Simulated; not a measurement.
Consider Se vacancy in Al2ZnSe4 (I-4), charge state +2. The step: one Se atom jumps into the vacancy from a nearby Se site; the atom moves 3.94 Å along (0.51, -0.48, 0.00) of the unit cell; the moving atom starts with neighbours Al at 2.34, Al at 2.45; Zn at 2.55 Å and ends with Al at 2.34, Al at 2.45; Zn at 2.55 Å. DFT values are from the program (plane-wave PAW, 420 eV unless said) in a cell of 56 host sites, spin-restricted, static, with no finite-size correction. The charge state is imposed; whether it is stable for some Fermi level was not computed. Forms of the defect that were not tried may lie lower. For the PBE band: the program found a first-order saddle point.

| Level | Forward barrier (eV) | Cost of the band or of the saddle's single point |
|---|---|---|
| CHGNet universal potential (has no charge state), its own band | 0.66 | - |
| PBE, the Γ point alone, band relaxed | 0.95 | around 70 core-minutes (rough) |
| PBE, a 2×2×2 k-point mesh shifted by half a step, same geometries | 1.17 | very roughly 11 core-minutes |
| r2SCAN at 500 eV, the Γ point alone, same geometries | ? | around 4 core-minutes (rough) |

Question: Fill in the missing entries.

Answer: 
- r2SCAN at 500 eV, the Γ point alone, same geometries, Forward barrier (eV): 1.13

The program is a quantum-chemistry and plane-wave code.
